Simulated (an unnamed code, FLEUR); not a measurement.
A FLEUR input for a self-consistent single point of LaCoSi (P4/nmm, 6 atoms in the cell) (DFT, LDA (Vosko-Wilk-Nusair), all-electron FLAPW (FLEUR), scalar-relativistic valence):

Input of the input generator:

```
LaCoSi crystal
&input film=f /
7.6744234565 0.0000000000 0.0000000000
0.0000000000 7.6744234565 0.0000000000
0.0000000000 0.0000000000 13.8030887376
1.0
1.0 1.0 1.0

6
57 -0.0000000000 0.5000000000 0.3048200000 : 0.00
57 0.5000000000 -0.0000000000 0.6951800000 : 0.00
27 -0.0000000000 0.0000000000 -0.0000000000 : 3.00
27 0.5000000000 0.5000000000 -0.0000000000 : 3.00
14 -0.0000000000 0.5000000000 0.8460000000 : 0.00
14 0.5000000000 0.0000000000 0.1540000000 : 0.00

&comp jspins=2 /
&exco xctyp='vwn' /
&kpt div1=5 div2=5 div3=3 /
&end /
```

```xml
<?xml version="1.0" encoding="UTF-8" standalone="no"?>
<fleurInput fleurInputVersion="0.39">
   <comment>
      LaCoSi crystal                                                                                      
   </comment>
   <calculationSetup>
      <cutoffs Kmax="4.1" Gmax="16.4" GmaxXC="16.4" numbands="0"/>
      <scfLoop itmax="80" minDistance="0.00001" maxIterBroyd="15" imix="Anderson" alpha="0.05" precondParam="0.0" spinf="2.0"/>
      <coreElectrons ctail="T" frcor="F" kcrel="0" coretail_lmax="0"/>
      <xcFunctional name="vwn" relativisticCorrections="F"/>
      <magnetism jspins="2"/>
      <soc l_soc="F" theta="0.0" phi="0.0" spav="F"/>
      <expertModes spex="0" secvar="F"/>
      <geometryOptimization l_f="T" forcealpha="1.0" forcemix="BFGS" epsdisp="0.00001" epsforce="0.00001"/>
      <ldaU l_linMix="F" mixParam="0.05" spinf="1.0"/>
   </calculationSetup>
   <cell>
      <bzIntegration valenceElectrons="60.0" mode="gauss" fermiSmearingEnergy="0.00367493">
         <kPointListSelection listName="default-1"/>
         <!-- k-points included here -->
         <xi:include xmlns:xi="http://www.w3.org/2001/XInclude" href="kpts.xml"> </xi:include>
      </bzIntegration>
      <!-- symmetry operations included here -->
      <xi:include xmlns:xi="http://www.w3.org/2001/XInclude" href="sym.xml"> </xi:include>
      <bulkLattice scale="1.0">
         <bravaisMatrix>
            <row-1>    7.6744234564999996     0.0000000000000000     0.0000000000000000</row-1>
            <row-2>    0.0000000000000000     7.6744234564999996     0.0000000000000000</row-2>
            <row-3>    0.0000000000000000     0.0000000000000000    13.8030887375999995</row-3>
         </bravaisMatrix>
      </bulkLattice>
   </cell>
   <atomSpecies>
      <species name="Lanthanum (La)" element="La" atomicNumber="57">
         <mtSphere radius="2.63" gridPoints="925" logIncrement="0.014"/>
         <atomicCutoffs lmax="10" lnonsphr="8"/>
         <electronConfig flipSpins="F">
            <coreConfig>(1s1/2) (2s1/2) (2p1/2) (2p3/2) (3s1/2) (3p1/2) (3p3/2) (4s1/2) (3d3/2) (3d5/2) (4p1/2) (4p3/2) (4d3/2) (4d5/2)</coreConfig>
            <valenceConfig>(5s1/2) (5p1/2) (5p3/2) (6s1/2) (5d3/2) (5d5/2)</valenceConfig>
            <stateOccupation state="(5d3/2)" spinUp="0.2" spinDown="0.2"/>
            <stateOccupation state="(5d5/2)" spinUp="0.3" spinDown="0.3"/>
         </electronConfig>
         <energyParameters s="6" p="6" d="5" f="4"/>
         <lo type="SCLO" l="0" n="5" eDeriv="0"/>
         <lo type="SCLO" l="1" n="5" eDeriv="0"/>
      </species>
      <species name="Cobalt (Co3.000" element="Co" atomicNumber="27">
         <mtSphere radius="2.43" gridPoints="857" logIncrement="0.014"/>
         <atomicCutoffs lmax="10" lnonsphr="8"/>
         <electronConfig flipSpins="F">
            <coreConfig>(1s1/2) (2s1/2) (2p1/2) (2p3/2) (3s1/2)</coreConfig>
            <valenceConfig>(3p1/2) (3p3/2) (4s1/2) (3d3/2) (3d5/2)</valenceConfig>
            <stateOccupation state="(3d3/2)" spinUp="2.0" spinDown="0.8"/>
            <stateOccupation state="(3d5/2)" spinUp="3.0" spinDown="1.2"/>
         </electronConfig>
         <energyParameters s="4" p="4" d="3" f="4"/>
         <lo type="SCLO" l="1" n="3" eDeriv="0"/>
      </species>
      <species name="Silicon (Si)" element="Si" atomicNumber="14">
         <mtSphere radius="1.58" gridPoints="559" logIncrement="0.02"/>
         <atomicCutoffs lmax="6" lnonsphr="4"/>
         <electronConfig flipSpins="F">
            <coreConfig>(1s1/2) (2s1/2) (2p1/2) (2p3/2)</coreConfig>
            <valenceConfig>(3s1/2) (3p1/2) (3p3/2)</valenceConfig>
            <stateOccupation state="(3p1/2)" spinUp="0.3333333333" spinDown="0.3333333333"/>
            <stateOccupation state="(3p3/2)" spinUp="0.6666666667" spinDown="0.6666666667"/>
         </electronConfig>
         <energyParameters s="3" p="3" d="3" f="4"/>
      </species>
   </atomSpecies>
   <atomGroups>
      <atomGroup species="Lanthanum (La)">
         <relPos label="                   1">-1.000/4.000 1.000/4.000 .3048200000</relPos>
         <relPos label="                   2">1.000/4.000 -1.000/4.000 -.3048200000</relPos>
         <force calculate="T" relaxXYZ="TTT"/>
      </atomGroup>
      <atomGroup species="Cobalt (Co3.000">
         <relPos label="                   3">-1.000/4.000 -1.000/4.000 .0000000000</relPos>
         <relPos label="                   4">1.000/4.000 1.000/4.000 .0000000000</relPos>
         <force calculate="T" relaxXYZ="TTT"/>
      </atomGroup>
      <atomGroup species="Silicon (Si)">
         <relPos label="                   5">-1.000/4.000 1.000/4.000 -.1540000000</relPos>
         <relPos label="                   6">1.000/4.000 -1.000/4.000 .1540000000</relPos>
         <force calculate="T" relaxXYZ="TTT"/>
      </atomGroup>
   </atomGroups>
   <output dos="F" band="F" slice="F">
      <checks vchk="F" cdinf="F"/>
      <bandDOS minEnergy="-.5*Htr" maxEnergy="0.5*Htr" sigma="0.015" storeEVData="T"/>
      <vacuumDOS vacdos="F" integ="F" star="F" nstars="0" locx1="0.0" locy1="0.0" locx2="0.0" locy2="0.0" nstm="0" tworkf="0.0"/>
      <unfoldingBand unfoldBand="F" supercellX="1" supercellY="1" supercellZ="1"/>
      <plotting iplot="0" polar="F">
         <plot TwoD="T" vec1="  1.0  0.0  0.0" vec2="  0.0  1.0  0.0" vec3="  0.0  0.0  1.0" zero="  0.0  0.0  0.0" file="plot"/>
      </plotting>
      <chargeDensitySlicing numkpt="0" minEigenval="0.0" maxEigenval="0.0" nnne="0" pallst="F"/>
      <specialOutput eonly="F"/>
      <magneticCircularDichroism mcd="F" energyLo="-10.0" energyUp="0.0"/>
   </output>
  <!-- We include the file relax.xml here to enable relaxations (see documentation) -->
  <xi:include xmlns:xi="http://www.w3.org/2001/XInclude" href="relax.xml"> <xi:fallback/> </xi:include>
</fleurInput>
```

Translate this input to the unnamed code.

This is the input that was run; spellings and numerical settings could be chosen otherwise.

Unnamed-code input:
```yaml
crystal:
  lattice:
    - [4.06113000, 0.00000000, 0.00000000]
    - [0.00000000, 4.06113000, 0.00000000]
    - [0.00000000, 0.00000000, 7.30428000]
  atoms:
    - { symbol: La, position: [0.00000000, 0.50000000, 0.30482000] }
    - { symbol: La, position: [0.50000000, 0.00000000, 0.69518000] }
    - { symbol: Co, position: [0.00000000, 0.00000000, 0.00000000], spin: 3.0 }
    - { symbol: Co, position: [0.50000000, 0.50000000, 0.00000000], spin: 3.0 }
    - { symbol: Si, position: [0.00000000, 0.50000000, 0.84600000] }
    - { symbol: Si, position: [0.50000000, 0.00000000, 0.15400000] }
kpoints:
  mp_grid:
    grid: [5, 5, 3]
hamiltonian:
  xc: lda
  pseudopotentials:
    paw: { folder: ./paw }
    kind: paw
magnetization:
  spin_polarized: true
scf:
  occupations:
    method: gaussian
    width: 0.1
output:
  forces: true
  eigenvalues: true
  stress: true
```

Basis, cutoffs, solver keys and any potentials are the target program's own. This input uses DFT, LDA (PW92), plane waves, PAW files made with PBE. LDA parametrisations can differ slightly between programs.

The starting cell comes from a database of computed structures (which also holds hypothetical and non-ambient phases and stackings), without a prior relaxation at this level.
